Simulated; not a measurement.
Start from ScCuO$_{2}$ (space group P6_3/mmc, No. 194; a = 3.203 Å, c = 11.284 Å).

Levels (PAW): PBEsol (420 eV, without spin-orbit coupling); r2SCAN (500 eV, no spin-orbit coupling).

The geometry is relaxed with PBEsol.

| Quantity | Result |
|---|---|
| PBEsol lowest conduction level above the VBM at special points | M 2.33 eV; L 2.60 eV; Γ 2.62 eV; K 2.92 eV |
| PBEsol pressure | 0.00 GPa |
| PBEsol gap character | direct at M |

With r2SCAN at the same geometry, the lowest conduction level above the VBM at special points goes from M 2.33 eV; L 2.60 eV; Γ 2.62 eV; K 2.92 eV to M 2.58 eV; L 2.85 eV; Γ 2.93 eV; K 3.17 eV; the pressure goes from zero to 2.39 GPa; the gap goes from direct at M to marginally indirect (H to M), as the highest valence level at M lies only 0.004 eV below that at H, so the two are practically degenerate.

Single points use the geometry relaxed with PBEsol. Their cutoffs differ, which shifts pressures a little. Whether these cells are dynamically stable was not tested. No Hubbard U is applied. The final runs are not spin-polarised.
